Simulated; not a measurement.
Abridged output:

```
Pseudopotential: Nb, paw, valence charge 13
Pseudopotential: Si, paw, valence charge 4
Crystal: 8 atoms, lattice volume = 129.623 Å³
Basis set: ecut = 420 eV, 2517 PW (Γ), exchange–correlation on 72×72×72 points (8 copies of the dense FFT grid, shifted against one another)
Bands: 51, of which v1, the nominal top of the filled ones, is band 43 counted from 1 (42 counted from 0)
Symmetry: 48 space group operations
k-points: 35 of 729
Functional: x = pbesol(κ = 0.804, μ = 0.12345679012345678), c = pbesol(β = 0.046)
SCF iter   1: F=—  HF=-28219.113805 eV  |F-HF|=—  |Δ(HF+E_count)|=         —  Δρ=7.85e-3  dr2=7.12e-2  ethr=1.77e-3  ⟨swp⟩=6.2  Hψ=7002  notcnv=0  defer=5
SCF iter   2: F=—  HF=-28219.092111 eV  |F-HF|=—  |Δ(HF+E_count)|=   2.17e-2  Δρ=4.20e-3  dr2=2.21e-2  ethr=8.28e-5  ⟨swp⟩=1.2  Hψ=2072  notcnv=0  defer=23
SCF 1 converged in 7 iterations: F = -28219.083842 eV  dr2 = 1.39e-10
SCF converged after 7 iterations
Free energy (F): -28219.083842 eV
Internal energy: -28218.993869 eV  (E = F + TS)
E sigma→0 (E₀):  -28219.038856 eV
Entropy (-TS):   -0.089973 eV (-11.247 meV/atom)
Fermi energy:    17.128802 eV
--- Forces (eV/Å), atoms counted from 1 ---
  atom   1  Nb     0.00000000     0.00000000     0.00000000
  atom   2  Nb     0.00000000    -0.00000000     0.00000000
  atom   3  Nb    -0.00000000     0.00000000     0.00000000
  atom   4  Nb    -0.00000000     0.00000000    -0.00000000
  atom   5  Nb     0.00000000    -0.00000000     0.00000000
  atom   6  Nb    -0.00000000    -0.00000000     0.00000000
  atom   7  Si    -0.00000000     0.00000000     0.00000000
  atom   8  Si    -0.00000000     0.00000000     0.00000000
--- Stress (GPa, compression-positive) ---
       -0.000076      -0.000000      -0.000000
        0.000000      -0.000076       0.000000
        0.000000       0.000000      -0.000076
  P = ⅓ Tr σ = -0.0001 GPa (-0.001 kbar)
```

Q: What was computed, and what are the main results?

A: Nb3Si, 8 atoms in the cell, with the program, PBEsol, PAW, cutoff 420 eV, without spin-orbit coupling. The last SCF converged to F = -28219.083842 eV, or -3527.3855 eV per atom, at a pressure of 0.00 GPa. The total energy compares only with runs of the same code, potentials and settings.

Whether these cells are dynamically stable was not tested. All final runs are without spin polarisation. The cell was made from V3Si by this change: V → Nb; the result is a model cell in the cubic A15 structure (Pm-3n), its experimental status unchecked. Nb3Si has a high density of states at the Fermi level, but as a 4d metal compound it is not expected to be magnetic.
